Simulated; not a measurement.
# Pm-3n SrB3C3, response to strain

The parent structure is SrB₃C₃ (space group Pm-3n, No. 223; a = 4.879 Å; the carbon–boron clathrate, a phase made at high pressure). Axes: x, y, z lie along the cube axes.

Strains are applied to the cell and any free atomic positions relax; under stress the whole cell relaxes.

Levels (PAW): PBE (420 eV, no spin-orbit coupling); PBEsol (420 eV, spin-orbit coupling left out).

The base cell above is that of PBE; each level relaxes its own structures.

Notes on the quantities. energy relative to the base: free energy F.

```csv
case,"energy relative to the base, PBE","energy relative to the base, PBEsol"
isotropic strain +0.95 %,+4.6 meV/atom,(withheld)
uniaxial strain ε_xx = −1.74 %,+3.0 meV/atom,+3.0 meV/atom
"uniaxial stress, 1 GPa tension along x",+0.1 meV/atom,(withheld)
"uniaxial stress, 8 GPa compression along z",+4.5 meV/atom,+4.3 meV/atom
```

### Question
Some entries are withheld; estimate them.

### Answer

- isotropic strain +0.95 %, energy relative to the base, PBEsol: +4.7 meV/atom
- uniaxial stress, 1 GPa tension along x, energy relative to the base, PBEsol: +0.1 meV/atom

The two levels differ by at most about 0.3 meV/atom. They put the cases in the same order.

Without a gap, meshes like the base's 8×8×8 leave anisotropic stresses uncertain by several tenths of a GPa, and small strain energies with them. Stability under load was not tested beyond the relaxation. The final runs are not spin-polarised.
